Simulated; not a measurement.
Cost and result by functional for the surface energy of the (11-20) surface of ferroelectric LiNbO3 in its 1x1 cell (cut with top plane 2 O, bottom plane 2 O), the two O of an outermost plane differing in height by 0.07 Å in the ideal cut (in the relaxation 2 Li–O bonds broke), in the program (plane waves, PAW). Single points on the PBE structure, on one kind of machine; costs are rough ratios of the slab run's core time (references not counted) to the cheapest single point. r2SCAN's cost holds its higher cutoff (500 against 420 eV). Differences are taken against HSE06 for comparison alone: no measured value is at hand, so the table doesn't rank accuracy. HSE06 ran on a coarser k-mesh, which lowers its cost and may carry part of its shift.

Set-up: 50 atoms, Li10Nb10O30, 12.4 Å thick at the start; mesh 5x4x1; 0.025 eV smearing; dipole correction on; all atoms relaxed; start symmetry kept, larger cells not searched; no spin, no spin-orbit, no U. These notes are the PBE run's.

```csv
functional,relative cost,surface energy (J/m²),less HSE06 (J/m²)
LDA,1,1.40,0.24
RPBE,1,0.80,-0.36
PBEsol,1,1.19,0.03
r2SCAN,2,1.29,0.12
HSE06,10,1.16,0.00
PBE (the relaxed run's value),–,1.01,-0.15
```

The values span 0.60 J/m², while the single points' costs differ by a factor of roughly 10. Differences are of unrounded values.

The program is an electronic-structure code.
